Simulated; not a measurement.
Input and output of a self-consistent single point for the (110) slab of YTi (cut from a parent of space group no. 221; 6 atoms in the cell) (unnamed code).

Method: PBE, PAW files (plane waves; the unnamed code).

The change in words: opposed starting moments (0 0 0 1 1 -1 μB). Reference geometry:
```
CELL_PARAMETERS angstrom
      3.65809     0.00000     0.00000
      0.00000     5.17332     0.00000
      0.00000     0.00000    17.17330
ATOMIC_POSITIONS crystal
  Y  0.97795 0.93056 0.34560
  Y  0.01575 0.43415 0.49736
  Y  0.99797 0.89824 0.65952
  Ti 0.51925 0.40395 0.34933
  Ti 0.50490 0.90604 0.50082
  Ti 0.48418 0.42705 0.64738
```
Moments meant for the start (each program seeds them in its own way; μB, in the order of the atoms Y Y Y Ti Ti Ti): 0.0 0.0 0.0 1.0 1.0 1.0.

Reference input (self-consistent single point, DFT, PBE, plane waves, PAW files): kpoints.mp_grid.grid = 6 4 1; hamiltonian.xc = pbe; hamiltonian.pseudopotentials = {kind: paw} (the program's default PAW files); magnetization.spin_polarized = true; scf.occupations.method = gaussian; scf.occupations.width = 0.0073 Ry. This run's input differs from it in these lines:

Unnamed-code input:
```diff
@@ -11,3 +11,3 @@
     - { symbol: Ti, position: [0.50490400, 0.90604000, 0.50081900], spin: 1.0 }
-    - { symbol: Ti, position: [0.48418100, 0.42705300, 0.64738500], spin: 1.0 }
+    - { symbol: Ti, position: [0.48418100, 0.42705300, 0.64738500], spin: -1.0 }
 kpoints:
```

Log, with long lists cut:

```
SCF iter   1: F=—  HF=-19043.887860 eV  |F-HF|=—  |Δ(HF+E_count)|=         —  Δρ=1.93e-2 (↑1.93e-2 ↓1.93e-2)  dr2=3.77e1  dr2_m=4.45e-1  M=0.384 μB ∫|m|=1.591 μB  β_m=0.30  ethr=3.10e-3  ⟨swp⟩=8.8  Hψ=5519  notcnv=0
Mixer restart at iter 1: flushing history
all-band conjugate gradients solve this SCF's bands
preconditioner: auto → LDOS
spin=Collinear: LDOS preconditioning applied to the charge; magnetization (m = ρ↑ − ρ↓) channel mixes plain (no charge-response kernel on spin).
   [... lines left out ...]
SCF iter  16: F=—  HF=-19040.034249 eV  |F-HF|=—  |Δ(HF+E_count)|=   1.53e-9  Δρ=2.67e-6 (↑2.67e-6 ↓2.59e-6)  dr2=5.08e-8  dr2_m=9.89e-9  M=1.419 μB ∫|m|=6.630 μB  β_m=0.97  ethr=3.25e-10  ⟨swp⟩=2.5  Hψ=2218  notcnv=0  defer=34
SCF iter  17: F=-19040.034249 eV  HF=-19040.034249 eV  |F-HF|=2.93e-8  |Δ(HF+E_count)|=   3.64e-8  Δρ=1.05e-6 (↑8.74e-7 ↓1.05e-6)  dr2=5.09e-9  dr2_m=1.70e-9  M=1.419 μB ∫|m|=6.630 μB  ethr=7.36e-11  ⟨swp⟩=17.6  Hψ=6482  notcnv=0
SCF 1 converged in 17 iterations: F = -19040.034249 eV  dr2 = 5.09e-9
Magnetization: 1.4187 μB (35.2093 up, 33.7907 down)
Absolute magnetization: 6.6312 μB (∫|ρ↑−ρ↓|, with the PAW one-centre terms)
Spin contamination: 2.4773 ħ² per cell (⟨S²⟩ above its minimum at these occupations)
Per-site moments (μB) at R_I (Å): [(0.23402529954212958, 1.224870935624349), (0.07619113021412442, 1.248790234377663), (-0.16881865698480988, 1.2476844302633885), (1.4262765394379373, 1.224870935624349), (0.9094561733374693, 1.248790234377663), [...]
Free energy (F): -19040.034249 eV
Internal energy: -19039.984866 eV  (E = F + TS)
E sigma→0 (E₀):  -19040.009558 eV
Entropy (-TS):   -0.049382 eV (-8.230 meV/atom)
Fermi energy:    3.087527 eV
--- Forces (eV/Å), atoms counted from 1 ---
  atom   1  Y      0.39277049    -0.40027355     0.32455473
   [... lines left out ...]
  atom   6  Ti     0.27820865    -0.25433070    -0.46704137
--- Stress (GPa, compression-positive) ---
       -1.453708      -0.058337       0.138193
       -0.058337      -0.367306       0.204991
        0.138193       0.204991      -1.888174
  P = ⅓ Tr σ = -1.2364 GPa (-12.364 kbar)
  The stress holds the Pulay correction. Without it, at fixed plane waves, as pw.x and ABINIT print it: P = -1.2425 GPa
```

The run converged in 17 iterations. 

The starting cell comes from a database of computed structures (which also holds hypothetical and non-ambient phases and stackings), without a prior relaxation at this level. The slab is cut from that crystal, and its faces are unrelaxed. Its atoms were displaced at random. The magnetic order is the one reached from the typed start; others were not searched systematically.

These are the values that this program gave, and no reference: magnetic slabs can end in a higher state.
